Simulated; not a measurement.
Take WC (space group P-6m2, No. 187; a = 2.923 Å, c = 2.846 Å; relaxed with 0.1 eV smearing) as the base. Axes: x lies along a and z along c of the hexagonal cell.

Structures relaxed with PBE (PAW; 420 eV plane waves; spin-orbit coupling left out), earlier PAW set.

Base:

Simulated powder pattern, Cu Kα1, λ = 1.54056 Å (kinematic, ideal powder, no thermal factors, no anomalous dispersion; the 14 strongest lines at most, above 2 %, up to 2θ = 90°):

```csv
2θ (°),I/Imax (%),hkl
31.40,42,(001)
35.44,100,(100)
48.06,96,(101)
63.62,22,(110)
65.54,6.7,(002)
72.67,25,(111)
74.99,12,(200)
76.77,23,(102)
83.54,20,(201)
```

Perturbation: uniaxial strain ε_yy = −3.01 %, all other strain components held at zero, atoms relaxed at fixed cell.

After the change:

Simulated powder pattern, Cu Kα1, λ = 1.54056 Å (kinematic, ideal powder, no thermal factors, no anomalous dispersion; the 14 strongest lines at most, above 2 %, up to 2θ = 90°):

| 2θ (°) | I/Imax (%) | hkl |
|---|---|---|
| 31.40 | 65 | (001) |
| 35.72 | 100 | (100) |
| 36.57 | 47 | (010) |
| 48.29 | 97 | (101) |
| 48.96 | 47 | (011) |
| 63.62 | 11 | (2 -1 0) |
| 65.29 | 21 | (110) |
| 65.54 | 10 | (002) |
| 72.67 | 13 | (2 -1 1) |
| 74.24 | 25 | (111) |
| 75.68 | 12 | (200) |
| 76.94 | 23 | (102) |
| 77.45 | 12 | (012) |
| 84.21 | 20 | (201) |

The indices refer to the base's conventional cell; one index is shown for lines that coincide. The space group is now Amm2 (No. 38).

Stability against distortions was not tested. The final runs are not spin-polarised.
